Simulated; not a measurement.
ZnCu, thickness series

The reference is ZnCu in the CsCl type structure (space group Pm-3m, No. 221; a = 2.919 Å). Axes: x, y, z lie along the cube axes.

Free-standing slabs (2 atom(s) a layer) normal to [110] with 15 Å of vacuum; in-plane cell held at bulk.

Computed with Kohn–Sham DFT with the r2SCAN functional, run with PAW and 500 eV plane waves, without spin-orbit coupling.

Notes on the quantities. excess energy per area of both faces: slab less bulk energy over the cell's area: twice a surface energy; uncertain by up to 0.2 J/m²; layer's space group: with vacuum.

| variant | thickness between the outermost nuclei | excess energy per area of both faces | layer's space group |
|---|---|---|---|
| 1 layer | – | – | Pmmm (No. 47) |
| 2 layers | 2.38 Å | … | Pmma (No. 51) |
| 3 layers | 4.29 Å | 2.7 J/m² | Pmmm (No. 47) |
| 4 layers | 6.51 Å | 2.7 J/m² | Pmma (No. 51) |
| 5 layers | 8.41 Å | 2.7 J/m² | Pmmm (No. 47) |
| 6 layers | 10.58 Å | 2.7 J/m² | Pmma (No. 51) |
| 7 layers | 12.55 Å | 2.7 J/m² | Pmmm (No. 47) |

**Question.** Fill in the withheld entries from the trend.

**Answer.** 
- 2 layers, excess energy per area of both faces: 2.58 J/m²

Slab and bulk use different k-meshes, which limits the precision of the excess energy. No phonon test of stability was made. The final runs are not spin-polarised.
